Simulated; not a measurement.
Results of r²SCAN-D4 (plane waves, PAW) for GaSe (P-6m2, No. 187).

Numerical settings: plane-wave cutoff 500 eV, 12×12×4 k mesh (along the axes of the cell as run), gaussian smearing 0.02 eV, scalar-relativistic PAW data made under PBE.

Computed at the level's own relaxed cell.

### Question
Predict the equilibrium volume per atom, lattice parameter a, lattice parameter c and band gap.

### Answer

- equilibrium volume per atom: 24.62 Å³/atom
- lattice parameter a: 3.757 Å
- lattice parameter c: 16.111 Å
- band gap: 1.46 eV (on the SCF k mesh)

Spin–orbit coupling is not included.

Computed values are for the static lattice.

Computing time: roughly 5 core-minutes.
